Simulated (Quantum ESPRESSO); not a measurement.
A user runs Quantum ESPRESSO on ZnO (P6_3mc, 12 atoms in the cell) and asks whether the run is sound. The aim is a self-consistent single point with DFT, PBE, plane waves, PSlibrary PAW (PBE) pseudopotentials.

Cell that was meant: a = 3.1405 Å, b = 3.1405 Å, c = 15.4102 Å, α = 90.00°, β = 90.00°, γ = 120.00°.

Part of the input:

```fortran
   ibrav = 4
   celldm(1) = 5.93465569
   celldm(3) = 4.9069577593
   nat = 11
   ntyp = 2
   ecutwfc = 55
   ecutrho = 330
```

Output (repeated stretches shortened):

```
     file Zn.pbe-dn-kjpaw_psl.1.0.0.UPF: wavefunction(s)  4S 3D renormalized
   [... lines left out ...]
        k(    3) = (   0.0000000   0.4618802   0.0000000), wk =   0.4800000
        k(    4) = (   0.2000000   0.3464102   0.0000000), wk =   0.4800000
        k(    5) = (   0.2000000   0.5773503   0.0000000), wk =   0.4800000

     Dense  grid:    89977 G-vectors     FFT dimensions: (  36,  36, 180)

     Smooth grid:    48791 G-vectors     FFT dimensions: (  30,  30, 144)

     Initial potential from superposition of free atoms

     starting charge     101.9786, renormalised to     102.0000
     Self-consistent Calculation

     iteration #  1     ecut=    55.00 Ry     beta= 0.30

     total energy              =   -1670.45508149 Ry
     estimated scf accuracy    <       2.10824858 Ry

     iteration #  2     ecut=    55.00 Ry     beta= 0.30

     total energy              =   -1670.53093427 Ry
     estimated scf accuracy    <       1.50092834 Ry

     iteration #  3     ecut=    55.00 Ry     beta= 0.30

     total energy              =   -1670.80868352 Ry
     estimated scf accuracy    <       0.96233316 Ry

   [... 11 blocks of this kind left out ...]

     iteration # 15     ecut=    55.00 Ry     beta= 0.30

     total energy              =   -1670.87342308 Ry
     estimated scf accuracy    <          3.3E-10 Ry

     iteration # 16     ecut=    55.00 Ry     beta= 0.30
     End of self-consistent calculation

     the Fermi energy is     9.5708 ev

!    total energy              =   -1670.87342308 Ry
     estimated scf accuracy    <          9.2E-11 Ry
     smearing contrib. (-TS)   =      -0.00033360 Ry
     internal energy E=F+TS    =   -1670.87308948 Ry

     convergence has been achieved in  16 iterations

     Forces acting on atoms (cartesian axes, Ry/au):

     atom    1 type  1   force =     0.00000000    0.00000000   -0.00068832
     atom    2 type  1   force =     0.00000000    0.00000000    0.04873926
     atom    3 type  1   force =     0.00000000    0.00000000    0.00497751
     atom    4 type  1   force =    -0.00000000   -0.00000000   -0.00725840
   [... lines left out ...]

     Total force =     0.078591     Total SCF correction =     0.000041

          total   stress  (Ry/bohr**3)                   (kbar)     P=      133.61
   0.00095016  -0.00000000   0.00000000          139.77       -0.00        0.00
  -0.00000000   0.00095016   0.00000000           -0.00      139.77        0.00
   0.00000000   0.00000000   0.00082445            0.00        0.00      121.28

   JOB DONE.
```

### Question
Can these results be used? Check the input.

### Answer
The run is not sound. The fault is an atom count that does not match the list of atoms. The program trusts the stated count: too many runs off the end of the list, too few drops the atoms past the count, here with only a warning in the log, and the run goes on. To fix it, make the count match the list. The run converged in 16 iterations without an error; against the sound input the pressure goes from 18.05 to 13.36 GPa, the largest force goes from 0.116 to 1.511 eV/Å and no clean gap remains on the mesh (levels overlap or are partly filled), against 0.80 eV before. The full log also holds: “Warning: card O     0.00000000    1.81315960    8.34463684 ignored”.

An input that runs soundly differs in these lines (not the only fix; some lines may just follow from the change or write a value another way):
```diff
-   nat = 11
+   nat = 12
```

With that input, the run converged in 13 iterations: free energy E − TS -23301.8117 eV; top of the valence band (on the code's own zero) 8.60 eV; gap on the k-point mesh 0.80 eV; pressure 18.05 GPa; largest force (vector length) 0.116 eV/Å (DFT, PBE, plane waves, PSlibrary PAW (PBE) pseudopotentials).

On the sound input: the starting cell was generated: these elements placed on a structure prototype, without a prior relaxation; it need not be a known phase or ordering of this composition. With a pressure of about 18 GPa the cell is away from its equilibrium volume at this level.
